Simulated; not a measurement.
Starting structure for the (100) surface of silicon, from a spin-polarised start, 1 pair of surface atoms bonded, no caps (bottom of the slab: built like the top, H on every dangling bond, free).

```
CELL_PARAMETERS angstrom
      7.73575     0.00000     0.00000
      0.00000     3.86787     0.00000
      0.00000     0.00000    30.50000
ATOMIC_POSITIONS crystal
  Si 0.35077 0.00000 0.31664
  Si 0.64923 0.00000 0.31664
  Si 0.25000 0.50000 0.36147
  Si 0.75000 0.50000 0.36147
  Si 0.50000 0.50000 0.40631
  Si 0.00000 0.50000 0.40631
  Si 0.50000 0.00000 0.45115
  Si 0.00000 0.00000 0.45115
  Si 0.75000 0.00000 0.49598
  Si 0.25000 0.00000 0.49598
  Si 0.75000 0.50000 0.54082
  Si 0.25000 0.50000 0.54082
  Si 0.00000 0.50000 0.58565
  Si 0.50000 0.50000 0.58565
  Si 0.00000 0.00000 0.63049
  Si 0.50000 0.00000 0.63049
  Si 0.25000 0.00000 0.67533
  Si 0.75000 0.00000 0.67533
  Si 0.35077 0.50000 0.73000
  Si 0.64923 0.50000 0.71033
  H  0.29793 0.00000 0.27000
  H  0.70207 0.00000 0.27000
```

Method: PBE (plane waves to 420 eV, PAW).

Slab: 22 atoms, 14.0 Å thick at the start with caps and adatoms; k 4x7x1, smearing 0.025 eV, dipole-corrected; 4 atoms held, the rest relaxed; held to the start's symmetry, so lower structures may exist; spin-polarised from one start with parallel moments (other orders not tried), no spin-orbit, no U. Held atoms (counted from 1): 9, 10, 11, 12.

Question: Which atoms move most when this structure relaxes, how far, and what energy is gained?

Answer: the energy falls by 1.21 eV. In PBE it is, or lies within 0.01 eV a 1x1 cell of, the lowest of the 2 structures of its composition computed so far; subsurface sites and larger cells were not tried. Moves over a fifth of the largest (Å, atoms counted from 1):

| atom | Δx | Δy | Δz |
|---|---|---|---|
| Si20 | -0.42 | 0.00 | -0.34 |
| Si19 | -0.30 | 0.00 | -0.21 |
| H21 | -0.17 | 0.00 | 0.16 |
| H22 | 0.17 | 0.00 | 0.16 |
| Si1 | -0.05 | 0.00 | 0.14 |
| Si2 | 0.05 | 0.00 | 0.14 |
| Si16 | -0.07 | 0.00 | -0.11 |
| Si15 | 0.02 | 0.00 | 0.12 |
| Si17 | 0.09 | 0.00 | 0.08 |
| Si5 | 0.00 | 0.00 | 0.11 |
| Si6 | 0.00 | 0.00 | -0.11 |

Path of the relaxation:

```
step  E − E_final (eV)  largest force component (eV/Å)
----  ----------------  ------------------------------
1                1.211                           1.582
2                0.228                           0.756
3                0.060                           0.517
4                0.018                           0.236
5                0.001                           0.046
6                0.000                           0.015
```
